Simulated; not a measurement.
CsSnBr3: carrier doping

The parent structure is CsSnBr$_{3}$ in the cubic perovskite structure (space group Pm-3m, No. 221; a = 5.829 Å).

Carriers are added at fixed cell with a uniform background; the Fermi–Dirac width is that of 300 K.

Level of theory: r2SCAN, PAW, 500 eV (no spin-orbit coupling).

Notes on the quantities. Fermi level from band edge: Fermi level relative to the doped band's edge (positive inside the band; to 0.05 eV).

```json
[
 {"case": "undoped", "Fermi level from band edge": "–", "gap between the host's bands": "0.64 eV"},
 {"case": "electrons 2.0×10^21 cm⁻³", "Fermi level from band edge": "+0.55 eV", "gap between the host's bands": "0.62 eV"},
 {"case": "electrons 3.0×10^21 cm⁻³", "Fermi level from band edge": "+0.70 eV", "gap between the host's bands": "0.60 eV"},
 {"case": "electrons 5.0×10^21 cm⁻³", "Fermi level from band edge": "+0.95 eV", "gap between the host's bands": "0.55 eV"},
 {"case": "electrons 7.0×10^21 cm⁻³", "Fermi level from band edge": "+1.10 eV", "gap between the host's bands": "0.50 eV"},
 {"case": "holes 2.0×10^21 cm⁻³", "Fermi level from band edge": "?", "gap between the host's bands": "0.65 eV"},
 {"case": "holes 3.0×10^21 cm⁻³", "Fermi level from band edge": "+1.70 eV", "gap between the host's bands": "0.65 eV"},
 {"case": "holes 5.0×10^21 cm⁻³", "Fermi level from band edge": "+2.10 eV", "gap between the host's bands": "0.66 eV"},
 {"case": "holes 7.0×10^21 cm⁻³", "Fermi level from band edge": "+2.25 eV", "gap between the host's bands": "0.70 eV"}
]
```

Fill in the withheld entries from the trend.


- holes 2.0×10^21 cm⁻³, Fermi level from band edge: +1.50 eV

Charged cell with a jellium background: band edges are those of the host's band count, energies are not comparable with the neutral cell, and many-body gap narrowing is missing. No phonon test of stability was made. Many cubic perovskites are stable only at high temperature; tilts and polar distortions were not tested.
